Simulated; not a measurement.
Consider this model of alpha quartz, Si interstitial. The frame is taken from a snapshot of dynamics held at 350 K (mean kinetic temperature of the stretch 349 K), run with the CHGNet potential and a short-range wall. The name is that of the starting crystal, which the dynamics can distort; the cell is held at a set size, which can lie a per cent or two off the relaxed lattice, and any defect was built in by hand and is neutral. The stretch lasted under a few ps.

```yaml
crystal:
  lattice:
    - [9.96646, 0.00000, 0.00000]
    - [0.00000, 8.63121, 0.00000]
    - [0.00000, 0.00000, 10.93586]
  atoms:
    - { symbol: Si, position: [0.37656, 0.23526, 0.18179] }
    - { symbol: Si, position: [0.13498, 0.26861, 0.99963] }
    - { symbol: Si, position: [0.23744, 0.98857, 0.33167] }
    - { symbol: O, position: [0.02186, 0.20238, 0.09864] }
    - { symbol: O, position: [0.08834, 0.42462, 0.45291] }
    - { symbol: O, position: [0.34207, 0.06013, 0.23812] }
    - { symbol: O, position: [0.26569, 0.29517, 0.08420] }
    - { symbol: O, position: [0.14317, 0.12453, 0.39329] }
    - { symbol: O, position: [0.38351, 0.35563, 0.30252] }
    - { symbol: Si, position: [0.12140, 0.73565, 0.16040] }
    - { symbol: Si, position: [0.36017, 0.75075, 0.99765] }
    - { symbol: Si, position: [0.50131, 0.48172, 0.34100] }
    - { symbol: O, position: [0.25806, 0.68187, 0.09471] }
    - { symbol: O, position: [0.31528, 0.89408, 0.43791] }
    - { symbol: O, position: [0.06263, 0.59342, 0.24178] }
    - { symbol: O, position: [0.01929, 0.80031, 0.06135] }
    - { symbol: O, position: [0.43634, 0.62118, 0.41808] }
    - { symbol: O, position: [0.14058, 0.86918, 0.26269] }
    - { symbol: Si, position: [0.38937, 0.24083, 0.67689] }
    - { symbol: Si, position: [0.14971, 0.25636, 0.50035] }
    - { symbol: Si, position: [0.24884, 0.99932, 0.83151] }
    - { symbol: O, position: [0.04399, 0.19744, 0.60253] }
    - { symbol: O, position: [0.09534, 0.43473, 0.93961] }
    - { symbol: O, position: [0.35311, 0.07246, 0.73862] }
    - { symbol: O, position: [0.29434, 0.29423, 0.55865] }
    - { symbol: O, position: [0.17317, 0.15416, 0.88173] }
    - { symbol: O, position: [0.41941, 0.38990, 0.76005] }
    - { symbol: Si, position: [0.14722, 0.73635, 0.66450] }
    - { symbol: Si, position: [0.39472, 0.76424, 0.50757] }
    - { symbol: Si, position: [0.49441, 0.53099, 0.83586] }
    - { symbol: O, position: [0.29877, 0.70523, 0.61704] }
    - { symbol: O, position: [0.32029, 0.93594, 0.95467] }
    - { symbol: O, position: [0.11026, 0.58428, 0.73893] }
    - { symbol: O, position: [0.03976, 0.79298, 0.55643] }
    - { symbol: O, position: [0.37524, 0.65477, 0.86918] }
    - { symbol: O, position: [0.14445, 0.87107, 0.76948] }
    - { symbol: Si, position: [0.87896, 0.24060, 0.16178] }
    - { symbol: Si, position: [0.62647, 0.28632, 0.00700] }
    - { symbol: Si, position: [0.73137, 0.98352, 0.30642] }
    - { symbol: O, position: [0.52296, 0.22860, 0.10976] }
    - { symbol: O, position: [0.62487, 0.38966, 0.42620] }
    - { symbol: O, position: [0.82432, 0.08067, 0.20694] }
    - { symbol: O, position: [0.78018, 0.31440, 0.05658] }
    - { symbol: O, position: [0.63723, 0.07610, 0.40394] }
    - { symbol: O, position: [0.88807, 0.36643, 0.27877] }
    - { symbol: Si, position: [0.62854, 0.70274, 0.15708] }
    - { symbol: Si, position: [0.87836, 0.76002, 0.99240] }
    - { symbol: Si, position: [0.99555, 0.48862, 0.33630] }
    - { symbol: O, position: [0.77302, 0.68435, 0.09029] }
    - { symbol: O, position: [0.85549, 0.89540, 0.38884] }
    - { symbol: O, position: [0.59180, 0.53966, 0.22709] }
    - { symbol: O, position: [0.51213, 0.76410, 0.05403] }
    - { symbol: O, position: [0.88834, 0.61272, 0.41703] }
    - { symbol: O, position: [0.63256, 0.84648, 0.25439] }
    - { symbol: Si, position: [0.90256, 0.23445, 0.67391] }
    - { symbol: Si, position: [0.63628, 0.21712, 0.50324] }
    - { symbol: Si, position: [0.73033, 0.01761, 0.84410] }
    - { symbol: O, position: [0.52738, 0.19329, 0.60438] }
    - { symbol: O, position: [0.57351, 0.44906, 0.94900] }
    - { symbol: O, position: [0.83747, 0.09548, 0.74941] }
    - { symbol: O, position: [0.79015, 0.24186, 0.55897] }
    - { symbol: O, position: [0.63658, 0.16051, 0.89684] }
    - { symbol: O, position: [0.91039, 0.38236, 0.76093] }
    - { symbol: Si, position: [0.63128, 0.78976, 0.67196] }
    - { symbol: Si, position: [0.88859, 0.77353, 0.49825] }
    - { symbol: Si, position: [0.00319, 0.50909, 0.83202] }
    - { symbol: O, position: [0.79166, 0.78341, 0.62340] }
    - { symbol: O, position: [0.80166, 0.91271, 0.94466] }
    - { symbol: O, position: [0.59395, 0.62247, 0.73599] }
    - { symbol: O, position: [0.53243, 0.82110, 0.56335] }
    - { symbol: O, position: [0.88719, 0.62437, 0.89005] }
    - { symbol: O, position: [0.62135, 0.92329, 0.76854] }
    - { symbol: Si, position: [0.76272, 0.49529, 0.54612] }
```

These are PBE, scalar-relativistic without spin-orbit coupling (plane waves to 420 eV, PAW) values and carry that method's errors. Sampling: a 2×2×2 Γ-centred mesh; Fermi-Dirac width 0.01 eV; collinear spin, started from moments on atoms next to the defect (it ended at a net 0.5 μB per cell, a fractional moment that an isolated defect can't have: in this small periodic cell the bands overlap in energy and are filled unevenly over the k-points, so forces near the interstitial belong to that mixed state; no other start was tried).

Problem. What static pressure (without the ions' kinetic part) does the frame have on this sampling and cutoff?

Solution. 2.41 GPa

Problem. Give the DFT forces beside those of the CHGNet potential, and the mean absolute difference of the components.

Solution. 
```tsv
atom	Fx	Fy	Fz	Fx CHGNet	Fy CHGNet	Fz CHGNet
Si1	0.59	-0.46	0.22	0.37	-0.47	0.01
Si2	-0.17	-1.05	-0.47	0.00	-1.23	-0.57
Si3	-1.03	0.02	1.18	-0.99	0.01	0.90
O4	0.85	0.39	-1.01	0.72	0.39	-0.79
O5	0.06	-0.21	-1.76	-0.25	-0.01	-1.49
O6	1.27	1.76	-1.45	1.18	1.63	-1.24
O7	0.67	0.13	0.43	0.64	0.12	0.46
O8	0.72	-0.03	-0.16	0.65	0.01	-0.14
O9	0.70	-0.04	-0.89	0.85	0.07	-0.61
Si10	-0.01	0.27	1.67	0.14	0.56	1.42
Si11	1.95	2.58	-1.41	1.77	2.77	-1.44
Si12	0.48	-0.60	1.17	-0.17	-0.39	0.32
O13	-0.28	-0.60	0.53	-0.38	-0.71	0.57
O14	-0.31	1.30	-0.74	-0.18	1.13	-0.60
O15	1.67	1.00	-2.53	1.34	0.87	-2.13
O16	-1.11	0.17	-1.27	-1.05	0.12	-1.12
O17	-0.41	-0.46	-0.50	-0.11	-0.53	-0.34
O18	-0.07	-0.11	-0.49	-0.07	-0.14	-0.37
Si19	0.42	-0.22	-1.25	-0.03	-0.14	-0.80
Si20	-1.24	0.67	-0.40	-0.77	0.36	-0.51
Si21	-1.73	-0.35	1.02	-1.60	-0.43	1.12
O22	-0.66	-0.41	1.33	-1.04	-0.13	1.28
O23	-0.26	-0.15	0.48	-0.41	-0.14	0.33
O24	0.80	1.03	-1.47	0.93	0.99	-1.54
O25	0.30	-0.53	1.14	0.27	-0.45	0.86
O26	-1.58	1.01	1.20	-1.54	1.06	1.16
O27	-0.16	-0.08	0.43	-0.10	0.07	0.40
Si28	-0.56	1.26	-0.73	-0.37	1.36	-0.36
Si29	0.02	-1.58	-0.15	-0.57	-1.37	-0.07
Si30	0.31	-0.07	-1.93	-0.07	-0.40	-1.37
O31	-0.37	-0.14	-0.16	-0.14	-0.16	-0.27
O32	0.42	-2.40	0.76	0.46	-2.50	0.76
O33	-0.84	-1.01	0.15	-0.91	-1.09	0.05
O34	0.66	-0.42	0.34	0.27	-0.50	0.15
O35	-0.05	-0.52	0.94	0.10	-0.55	0.72
O36	0.95	1.45	0.53	0.85	1.29	0.36
Si37	0.27	2.42	-0.45	0.24	2.15	-0.72
Si38	0.87	0.17	-0.73	0.73	-0.01	-0.78
Si39	1.71	-1.60	1.33	1.71	-1.68	0.71
O40	-1.00	-0.38	1.26	-0.94	-0.26	1.26
O41	-1.09	-1.26	-0.31	-0.72	-0.47	-0.02
O42	-2.08	-2.26	1.45	-1.93	-1.95	1.42
O43	-0.33	-0.09	0.51	-0.27	-0.04	0.51
O44	0.01	0.62	-0.33	0.07	0.99	0.03
O45	0.62	-0.80	-0.81	0.51	-0.54	-0.50
Si46	-0.84	0.95	-1.20	-0.89	1.08	-1.44
Si47	-0.92	-0.79	0.68	-0.78	-0.70	0.66
Si48	-2.29	-0.94	4.31	-1.58	-1.43	3.40
O49	-0.21	-0.11	0.66	-0.20	-0.14	0.68
O50	-1.07	1.10	-0.06	-1.06	0.87	0.12
O51	-0.14	0.76	-0.78	-0.12	0.44	-0.33
O52	0.68	-0.91	1.16	0.71	-0.96	1.20
O53	0.16	-1.34	-0.76	-0.06	-1.62	-0.27
O54	0.53	0.62	0.02	0.47	0.55	0.11
Si55	0.24	-0.17	-1.82	0.62	-1.23	-0.81
Si56	1.40	0.07	-1.42	0.59	-0.18	-1.11
Si57	-0.21	2.37	-0.32	-0.30	2.34	0.12
O58	-0.23	-0.07	0.63	0.17	-0.08	0.28
O59	-0.23	0.68	-0.19	-0.17	0.74	-0.19
O60	0.40	-1.11	1.03	0.40	-0.91	0.67
O61	-1.32	-0.70	-0.50	-0.07	0.42	-0.60
O62	0.38	-0.52	0.33	0.44	-0.56	0.25
O63	0.36	0.25	1.01	0.07	0.34	0.16
Si64	1.89	-3.04	-0.53	1.49	-1.89	0.32
Si65	0.21	1.00	0.37	0.70	1.41	0.33
Si66	-0.92	-0.14	-0.07	-0.34	0.48	0.41
O67	-0.12	0.35	-0.63	-0.56	0.04	-0.81
O68	0.74	0.27	0.21	0.62	0.29	0.11
O69	-0.49	-0.46	1.44	-0.16	-0.26	0.71
O70	-0.12	1.32	-0.81	0.34	1.00	-0.81
O71	1.32	0.23	-0.53	1.18	0.02	-0.64
O72	-0.54	0.37	0.65	-0.56	0.16	0.42
Si73	0.34	1.47	0.44	-0.17	0.10	0.03
```
(forces in eV/Å)
Mean absolute difference 0.228 eV/Å against an r.m.s. DFT component of 1.00 eV/Å.
